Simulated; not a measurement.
Consider this model of molten carbon (C64). The frame is taken from the liquid, at a set temperature of 4500 K (mean kinetic temperature of the stretch 4528 K), run with the CHGNet potential and a short-range wall. The volume is set by the preparation, not predicted. It is a model cell: composition and starting density were chosen by hand, and all elements were melted together. Levels lie close to the Fermi energy in this frame, and no moments were tried. The stretch lasted under a few ps.

```xyz
64
Lattice="8.5998 0.0000 0.0000 0.0000 8.5998 0.0000 0.0000 0.0000 8.5998" Properties=species:S:1:pos:R:3 pbc="T T T"
C      5.8783     4.3436     7.7880
C      1.1285     2.8347     0.8473
C      3.7145     7.0367     1.0221
C      0.7950     7.0626     6.4468
C      4.8737     0.1718     7.0098
C      6.2191     6.2398     3.1466
C      7.4408     6.0311     2.8344
C      0.4687     4.7509     6.0671
C      5.6833     0.5130     3.8949
C      1.2264     3.6521     6.2411
C      5.7642     7.7598     3.1565
C      1.1258     7.9311     3.2128
C      2.4886     8.0961     7.7161
C      0.3598     8.5327     4.5655
C      5.9746     4.5485     6.0261
C      5.0328     1.4237     7.8467
C      3.7449     2.1176     7.6188
C      2.3120     0.0652     2.9481
C      3.6947     5.6868     0.7346
C      3.0360     2.6884     2.2210
C      7.9119     0.5936     8.4619
C      1.9528     1.8365     1.7454
C      4.5365     4.6490     8.5559
C      5.5654     3.0278     2.5972
C      1.8309     6.5979     8.5169
C      2.7402     8.4028     0.4801
C      8.4038     1.1011     4.0023
C      5.9331     1.6966     1.9160
C      3.8022     3.5642     8.3881
C      3.8330     7.7190     7.2457
C      4.3802     7.4923     2.5516
C      6.2889     3.0219     3.8981
C      6.8358     1.6299     4.2037
C      4.3016     1.2188     3.4757
C      0.1821     6.3724     2.4172
C      1.8132     3.1873     4.8436
C      8.2741     7.7565     0.4424
C      2.0996     4.3631     4.2239
C      2.5413     1.5613     7.2513
C      5.5679     8.4318     5.0469
C      6.2767     3.0506     8.4945
C      1.1323     2.1747     3.9980
C      7.4292     4.3050     5.8207
C      7.8297     0.9360     7.2575
C      8.5799     7.8308     5.6609
C      1.6199     0.5305     7.2870
C      2.2299     5.4522     0.9263
C      1.3312     6.1536     3.2483
C      1.4026     5.3775     4.2521
C      3.6784     8.5713     3.4011
C      2.3143     0.5867     1.3782
C      1.0625     5.8459     5.5979
C      1.8373     3.0963     7.1934
C      6.0705     1.6763     0.4108
C      1.8895     3.6032     0.0149
C      2.4961     3.9771     2.7702
C      6.0021     8.2827     6.2840
C      4.2788     2.3721     2.7110
C      6.6480     4.1278     4.5993
C      0.6434     7.4132     1.8277
C      2.7572     5.2273     2.0798
C      7.5292     8.3559     6.2551
C      0.6066     1.4725     7.3966
C      0.4150     6.7722     8.0354
```

Method: PBE, scalar-relativistic without spin-orbit coupling (plane waves to 420 eV, PAW). Sampling: one k-point at (1/4, 1/4, 1/4); Fermi-Dirac width 0.1 eV; no spin polarisation. One k-point is coarse where levels lie close to the Fermi energy, as here: forces can move by some tenths of an eV/Å on a denser mesh.

Task: What static pressure (without the ions' kinetic part) does the frame have on this sampling and cutoff?

Result: 2.22 GPa

Task: Predict the force on each atom.

Result: 
```
atom     Fx      Fy      Fz
----  -----  ------  ------
C1    -1.08   -3.48    2.29
C2     0.59   -1.91    1.02
C3     3.00    6.01    3.79
C4    -2.01   -4.73    0.67
C5     0.19   -1.76    2.53
C6     1.96    3.46    0.22
C7     1.52   -0.09   -1.63
C8    -5.87   -2.60    2.65
C9     2.13    3.69   -1.47
C10    0.27   -1.10   -5.60
C11   -2.01   -4.08   -2.99
C12    2.50   -0.23    0.40
C13    1.67   -3.51    2.22
C14    0.60   -0.84   -6.20
C15    4.47   -0.65    3.13
C16   -1.70   -2.02   -0.04
C17    5.17    1.86    3.71
C18    1.04   -0.01   -1.66
C19    3.34   -2.38    0.18
C20   -3.19    1.94    0.78
C21    0.15   -4.96    8.00
C22    0.01    5.44   -1.57
C23    0.43    1.06   -0.18
C24    2.19   -2.32    1.30
C25   -5.32   -1.86    1.41
C26    3.88   -6.59    0.70
C27   -1.59    5.18    2.79
C28   -0.54    2.81   -2.95
C29   -5.06   -4.77   -1.56
C30    1.64    2.58   -1.33
C31   -0.23    3.32    0.53
C32    1.28   -2.27   -2.38
C33    3.46   -0.13   -2.76
C34    4.44   -4.37    1.15
C35   -3.85   -7.57    4.38
C36   -5.01   -5.66    0.49
C37    3.12    1.18   -1.60
C38    6.20  -10.11   -7.42
C39    1.71    6.77   -1.76
C40   -2.16   -1.80    3.39
C41   -1.22    2.91   -2.65
C42   -1.08   -0.53    1.76
C43   -1.40    2.82   -1.85
C44    0.87   -0.17   -8.05
C45    1.25    0.49   -1.84
C46    2.73    3.34   -1.81
C47   -2.98    2.63  -11.54
C48   -0.43    5.31   -5.31
C49   -1.51    6.86    7.98
C50   -4.68   -0.83   -3.35
C51   -1.01    0.20    5.59
C52    0.21    2.94    1.15
C53    0.51   -3.96    6.21
C54   -1.54    3.17   -0.52
C55    2.16    0.45   -0.74
C56    2.01    2.33    0.67
C57    3.63   -1.45   -1.32
C58   -0.46   -0.73    0.25
C59    1.08   -0.09    4.10
C60   -4.39    6.86   -5.17
C61   -0.51   -1.27    5.02
C62   -7.02    5.06    5.81
C63   -4.80   -2.28    1.92
C64    1.26    2.45   -0.90
```
(forces in eV/Å)
